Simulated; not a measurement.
Consider this model of amorphous Ga$_{24}$O$_{39}$Lu$_{2}$.

```
Ga24Lu2O39
1.0
    9.07442     0.09484    -0.10884
    0.09484     9.69254     0.13549
   -0.10884     0.13549     9.28877
Ga O Lu
24 39 2
Direct
  0.47842   0.77109   0.46914
  0.04753   0.09274   0.61532
  0.78579   0.31098   0.54057
  0.94559   0.07814   0.24069
  0.43043   0.60937   0.79685
  0.26400   0.06710   0.28793
  0.59856   0.59056   0.20149
  0.65014   0.03764   0.46943
  0.63982   0.38430   0.89917
  0.08109   0.46977   0.53725
  0.34539   0.94401   0.71671
  0.01786   0.37113   0.82433
  0.82267   0.69723   0.50675
  0.59820   0.22707   0.19680
  0.30418   0.72185   0.08458
  0.22694   0.35359   0.11862
  0.76714   0.72660   0.87300
  0.07331   0.71941   0.78767
  0.15698   0.08684   0.93311
  0.31984   0.51654   0.36111
  0.87172   0.41488   0.14945
  0.64024   0.91536   0.11818
  0.14340   0.81901   0.44321
  0.95520   0.75290   0.17122
  0.84674   0.92828   0.16103
  0.82544   0.23446   0.23836
  0.15849   0.78337   0.19861
  0.62839   0.41469   0.13180
  0.17550   0.28808   0.93410
  0.50736   0.76113   0.14031
  0.08522   0.53154   0.73120
  0.33849   0.52297   0.15985
  0.66777   0.83180   0.45560
  0.33303   0.90512   0.40142
  0.95303   0.77842   0.38500
  0.53730   0.04192   0.64704
  0.85944   0.39686   0.94368
  0.43961   0.41970   0.78934
  0.95791   0.72570   0.96018
  0.19735   0.62827   0.46755
  0.67153   0.89386   0.92110
  0.12008   0.07892   0.13328
  0.60499   0.25191   0.43629
  0.68290   0.29775   0.71504
  0.98244   0.07990   0.81889
  0.26613   0.37257   0.48253
  0.82829   0.09583   0.56018
  0.06641   0.41908   0.21354
  0.62306   0.59405   0.88604
  0.51072   0.59373   0.39221
  0.25361   0.11901   0.65684
  0.99812   0.29807   0.62820
  0.80722   0.60955   0.18682
  0.43550   0.76206   0.66495
  0.08355   0.05127   0.40437
  0.86171   0.74018   0.69681
  0.86251   0.49914   0.48970
  0.62515   0.19414   0.98317
  0.58354   0.03736   0.26197
  0.26848   0.67780   0.89635
  0.13922   0.86224   0.65150
  0.36208   0.22434   0.21590
  0.31093   0.96390   0.91357
  0.43316   0.26610   0.62186
  0.73403   0.08394   0.80757
```

Methods: PBE, scalar-relativistic without spin-orbit coupling; r2SCAN, scalar-relativistic without spin-orbit coupling; HSE06, scalar-relativistic without spin-orbit coupling. Neutral PBE cell, which sets geometry, pressure and energy: sampling: a 2×2×2 Γ-centred mesh; Fermi-Dirac width 0.02 eV; no spin polarisation. Exact exchange is cut at the faces of this 9 Å cell, which leaves hybrid gaps a finite-size error.

Preparation: random packing, a CHGNet melt and quench, and a DFT relaxation. O atoms were pushed apart under 1.9 Å during the dynamics, to hinder bonds among them. The hot cell started wider than the set density and was brought back towards it in steps. It is the lowest in DFT energy of 2 quenches. It is a model cell: composition and starting density were chosen by hand, and all elements were melted together. No dispersion term was used. Its density started from a set value of 5.38 and ended at 5.38 g/cm³. The simulated quench (nominally 330 K/ps over its main leg) is rapid and tends to freeze in more defects than a deposited or slowly cooled glass has. Values belong to this one cell and scatter from quench to quench. The volume was held where the preparation left it and the shape relaxed.

### Question
Give the pressure and the spacing of the highest filled and lowest empty levels.

### Answer

The pressure on a 2×2×2 Γ-centred mesh comes out as -3.83 GPa and the largest force and stress component on that mesh (the relaxation ran on the zone centre alone) comes out as 0.06 eV/Å and 4.0 GPa. The level gap on a 2×2×2 Γ-centred mesh (PBE) is 1.53 eV, the level gap at the zone centre (PBE) is 1.54 eV and the level gap at the zone centre (r2SCAN) is 2.08 eV. The level gap at the zone centre (HSE06) comes out as 3.21 eV and the distance between the nearest levels spread over more than a fifth of the atoms or a third of the atoms of their main element (six at least) (PBE, zone centre) comes out as 1.84 eV.

### Question
At PBE and the zone centre, how localised are the states just below and above the Fermi level (participation number: the atoms over which a state spreads)?

### Answer
The highest filled state is spread over 4.2 atoms' worth, largest on O63, with weights by element (charge in smoothed Voronoi cells) O 0.95, Ga 0.04, Lu 0.01. The lowest empty state is spread over 57.0 atoms' worth, largest on Ga6, with weights by element (charge in smoothed Voronoi cells) O 0.52, Ga 0.46, Lu 0.02.

At PBE the levels at the filled edge of the gap are localised (band-tail or defect states), and the nearest spread-out levels lie 1.8 eV apart at the zone centre.

Cut-offs for bonds: Ga-Ga 2.68 Å, Ga-O 2.54 Å, Ga-Lu 3.40 Å, O-O 1.58 Å, O-Lu 2.78 Å, Lu-Lu 4.11 Å. Two cations that share two anions don't count as bonded, nor two that share one unless they lie closer than Ga-Ga 2.61 Å, Ga-Lu 3.31 Å, Lu-Lu 4.00 Å.

Added carriers, by PBE, scalar-relativistic without spin-orbit coupling on the zone centre alone. Charged cells keep the cell fixed and stand in a uniform background, with no image correction, at a width of 0.01 eV; where the count is odd the moment is locked at 1 μB, unless the neutral cell bore moments. Each starts from the undistorted neutral geometry alone. PBE's self-interaction favours spread-out carriers, so it can miss traps that a hybrid finds.

### Question
What happens at PBE when the cell takes an extra electron and the atoms relax?

### Answer
Relaxation lowers the charged cell by 0.02 eV. The largest moves are O50 0.03 Å, O62 0.03 Å, Ga6 0.02 Å, O51 0.02 Å. The level that holds the added charge spreads over 56.6 atoms' worth, most on Ga6 (weight 0.05): a carrier spread over the cell. No bond crosses its cut-off with a change of over 0.15 Å (metal-metal contacts aside). Made neutral again at that geometry, the cell lies +0.01 eV from the neutral start.

### Question
What happens at PBE when the cell takes a hole and the atoms relax?

### Answer
Relaxation lowers the charged cell by 0.17 eV. The largest moves are O63 0.46 Å, Ga11 0.25 Å, O60 0.22 Å, Ga15 0.18 Å. The level that was emptied spreads over 2.8 atoms' worth, most on O63 (weight 0.47): a localised (trapped) carrier, which neighbours of that atom can share. No bond crosses its cut-off with a change of over 0.15 Å (metal-metal contacts aside). Made neutral again at that geometry, the cell lies +0.96 eV from the neutral start (a closed shell was imposed there, with levels 0.12 eV apart, so this is an upper bound).
